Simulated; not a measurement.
The reference is CdGeAs₂ in the chalcopyrite structure (space group I-42d, No. 122; a = 5.8735 Å, c = 11.2264 Å).

Structures relaxed with LDA, scalar-relativistic without spin-orbit coupling.

Base:

Simulated powder pattern, Mo Kα, λ = 0.71073 Å (kinematic, ideal powder, no thermal factors, no anomalous dispersion; the 14 strongest lines at most, above 2 %, up to 2θ = 40°):

```tsv
2θ (°)	I/Imax (%)	hkl
12.22	100	(112)
19.71	28	(220)
20.17	53	(204)
23.25	35	(312)
24.05	17	(116)
28.01	9.4	(400)
29.34	4.4	(008)
30.66	7.1	(332)
31.28	15	(316)
34.76	18	(424)
35.59	9.0	(228)
36.71	7.6	(512)
37.24	3.7	(336)
38.28	3.6	(1 1 10)
```

The change: the cell is scaled by 1.0150 in all directions; the atoms relax in the strained cell.

**Question.** Where do the lines fall after the change?

**Answer.** 
Simulated powder pattern, Mo Kα, λ = 0.71073 Å (kinematic, ideal powder, no thermal factors, no anomalous dispersion; the 14 strongest lines at most, above 2 %, up to 2θ = 40°):

```
2θ (°)  I/Imax (%)       hkl
------  ----------  --------
12.04          100     (112)
19.41           28     (220)
19.87           53     (204)
22.90           35     (312)
23.69           17     (116)
27.59          9.5     (400)
28.89          4.5     (008)
30.20          7.2     (332)
30.81           15     (316)
34.23           18     (424)
35.05          9.1     (228)
36.15          7.7     (512)
36.67          3.8     (336)
37.70          3.7  (1 1 10)
```

The indices refer to the base's conventional cell; one index is shown for lines that coincide.

No phonon test of stability was made.
